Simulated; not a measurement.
1T (CdI2-type) CoBr₂ was calculated with PBE-D3(BJ) (PAW).

Numerical settings: plane-wave cutoff 520 eV, spin-polarised with parallel moments, scalar-relativistic PAW data made under PBE.

Computed at the level's own relaxed cell.

Problem. Predict the equilibrium volume per atom, lattice parameter a and c axis length.

Solution. 
equilibrium volume per atom: 23.94 Å³/atom
lattice parameter a: 3.696 Å
c axis length: 6.071 Å

Note: the magnetic order was assumed, not searched for or taken from measurement; the bulk modulus comes from volumes at which shape and atoms were relaxed.

The computed numbers hold no vibrational or temperature effects.

It cost around 27 core-minutes (rough) of CPU time.
